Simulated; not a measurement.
Starting structure for NH3 on the (100) surface of silicon (2x1 dimers with OH on every atom; a constructed slab, bottom: dihydride, held), one in a cell of 60 Å², started at the site 'top O'.

```yaml
crystal:
  lattice:
    - [7.73575, 0.00000, 0.00000]
    - [0.00000, 7.73575, 0.00000]
    - [0.00000, 0.00000, 32.00000]
  atoms:
    - { symbol: Si, position: [0.25000, 0.00000, 0.33241] }
    - { symbol: Si, position: [0.25000, 0.50000, 0.33241] }
    - { symbol: Si, position: [0.75000, 0.00000, 0.33241] }
    - { symbol: Si, position: [0.75000, 0.50000, 0.33241] }
    - { symbol: Si, position: [0.25000, 0.25000, 0.37515] }
    - { symbol: Si, position: [0.25000, 0.75000, 0.37515] }
    - { symbol: Si, position: [0.75000, 0.25000, 0.37515] }
    - { symbol: Si, position: [0.75000, 0.75000, 0.37515] }
    - { symbol: Si, position: [0.99820, 0.25000, 0.41774] }
    - { symbol: Si, position: [0.99820, 0.75000, 0.41774] }
    - { symbol: Si, position: [0.50181, 0.25000, 0.41772] }
    - { symbol: Si, position: [0.50181, 0.75000, 0.41772] }
    - { symbol: Si, position: [0.99580, 0.00000, 0.46039] }
    - { symbol: Si, position: [0.99580, 0.50000, 0.46039] }
    - { symbol: Si, position: [0.50428, 0.00000, 0.46036] }
    - { symbol: Si, position: [0.50428, 0.50000, 0.46036] }
    - { symbol: Si, position: [0.25014, 0.00000, 0.50063] }
    - { symbol: Si, position: [0.25014, 0.50000, 0.50063] }
    - { symbol: Si, position: [0.74996, 0.00000, 0.50535] }
    - { symbol: Si, position: [0.74996, 0.50000, 0.50535] }
    - { symbol: Si, position: [0.24984, 0.25000, 0.54235] }
    - { symbol: Si, position: [0.24984, 0.75000, 0.54235] }
    - { symbol: Si, position: [0.74979, 0.25000, 0.54900] }
    - { symbol: Si, position: [0.74979, 0.75000, 0.54900] }
    - { symbol: Si, position: [0.01064, 0.25000, 0.58859] }
    - { symbol: Si, position: [0.01064, 0.75000, 0.58859] }
    - { symbol: Si, position: [0.48898, 0.25000, 0.58870] }
    - { symbol: Si, position: [0.48898, 0.75000, 0.58870] }
    - { symbol: Si, position: [0.09166, 0.00000, 0.62663] }
    - { symbol: Si, position: [0.09166, 0.50000, 0.62663] }
    - { symbol: Si, position: [0.40491, 0.00000, 0.62655] }
    - { symbol: Si, position: [0.40491, 0.50000, 0.62655] }
    - { symbol: H, position: [0.39698, 0.00000, 0.30280] }
    - { symbol: H, position: [0.39698, 0.50000, 0.30280] }
    - { symbol: H, position: [0.10302, 0.00000, 0.30280] }
    - { symbol: H, position: [0.10302, 0.50000, 0.30280] }
    - { symbol: H, position: [0.89698, 0.00000, 0.30280] }
    - { symbol: H, position: [0.89698, 0.50000, 0.30280] }
    - { symbol: H, position: [0.60302, 0.00000, 0.30280] }
    - { symbol: H, position: [0.60302, 0.50000, 0.30280] }
    - { symbol: O, position: [0.01843, 0.00000, 0.67617] }
    - { symbol: O, position: [0.01843, 0.50000, 0.67617] }
    - { symbol: H, position: [0.10991, 0.00000, 0.69695] }
    - { symbol: H, position: [0.10991, 0.50000, 0.69695] }
    - { symbol: O, position: [0.45274, 0.00000, 0.67790] }
    - { symbol: O, position: [0.45274, 0.50000, 0.67790] }
    - { symbol: H, position: [0.57417, 0.00000, 0.68547] }
    - { symbol: H, position: [0.57417, 0.50000, 0.68547] }
    - { symbol: N, position: [0.45274, 0.00000, 0.73132] }
    - { symbol: H, position: [0.57425, 0.00000, 0.74320] }
    - { symbol: H, position: [0.39198, 0.10523, 0.74320] }
    - { symbol: H, position: [0.39198, 0.89477, 0.74320] }
```

Computed with PBE (plane waves to 420 eV, PAW).

Slab: 52 atoms, 12.6 Å thick at the start with caps and adatoms under the adsorbate (thin: gaps and levels are the slab's own); k 3x3x1, smearing 0.01 eV, dipole-corrected; 24 atoms held, the rest relaxed; symmetry of the start imposed; no spin, no spin-orbit, no U, no dispersion correction. Held atoms (counted from 1): 1, 2, 3, 4, 5, 6, 7, 8, 9, 10, 11, 12, 13, 14, 15, 16, 33, 34, 35, 36, 37, 38, 39, 40.

Which atoms move most when this structure relaxes, how far, and what energy is gained?

the energy falls by 4.61 eV. At the end no host atom lies within bonding distance. In PBE it is, or lies within 0.03 eV of, the lowest of the starts that converged. Moves over a fifth of the largest (Å, atoms counted from 1):

```
atom    Δx     Δy     Δz
----  ----  -----  -----
H51   2.53   0.01  -0.03
H52   2.53  -0.01  -0.03
H50   2.02   0.00  -1.14
N49   2.06   0.00  -0.26
```

Path of the relaxation:

```tsv
step	E − E_final (eV)	largest force component (eV/Å)
1	4.612	10.011
5	0.921	0.439
8	0.477	0.363
12	0.365	0.352
15	0.273	0.377
19	0.124	0.791
22	0.011	0.209
26	0.000	0.022
```
